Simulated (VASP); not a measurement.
**LiCl: band gap against strain**

LiCl (rock salt, Fm-3m, 16.975 Å³/atom and stress up to 0.09 GPa in the relaxed cell, cube axes along x, y and z) under an engineering shear γ in the xy plane. PBE in VASP (plane waves, PAW), 600 eV, 10×10×10 Γ-centred mesh, Gaussian smearing 0.05 eV; ions are relaxed, or left where forces stay under 0.02 eV/Å, within the symmetry of each cell. Gaps are the smallest on the run's k-mesh, which can miss an edge that lies off it, without spin-orbit coupling; in all rows the valence edge lies at Γ and the conduction edge at Γ.

Here s stands for strain and Eg for gap.

| strain (%) | gap (eV) |
|---|---|
| 0.00 | 6.305 |
| 0.50 | 6.290 |
| 1.00 | 6.275 |
| 1.50 | 6.259 |
| 3.00 | ? |

Question: Fit Eg against s with a straight line, and predict the withheld value at s = 3.00.

Answer: Means: s 0.75000, Eg 6.2822. About the means, the sum of products is -0.038250 and the sum of squares of s is 1.2500; the slope is their ratio. Least squares gives Eg = 6.3052 - 0.03060·s. Residuals (row less fit): -0.0002, 0.0001, 0.0004, -0.0003; standard error 0.0004 (degrees of freedom: 2). Over these rows the gap moves by -3.06 ± 0.03 eV per unit strain. At the withheld row, Eg = 6.3052 - 0.03060 × 3.0 = 6.2134 eV. The calculation gives 6.210 eV, 0.0034 eV below the prediction (3.6 % of the range of Eg in the table). The row lies outside the fitted rows, so this is an extrapolation. The scatter of the fitted rows lies at the last printed digit.

A polynomial of degree 2 through the 6 other runs of the series gives 6.209 there, so most of the miss is curvature that the fit leaves out. Rows are the converged runs of the series near zero and its far end, less any whose ions stayed unrelaxed beside relaxed ones; series whose fitted rows scatter by over a few per cent of the range, as at a crossing or softening among them, aren't shown in this form. Most that stay on the fit to the last digits aren't either.
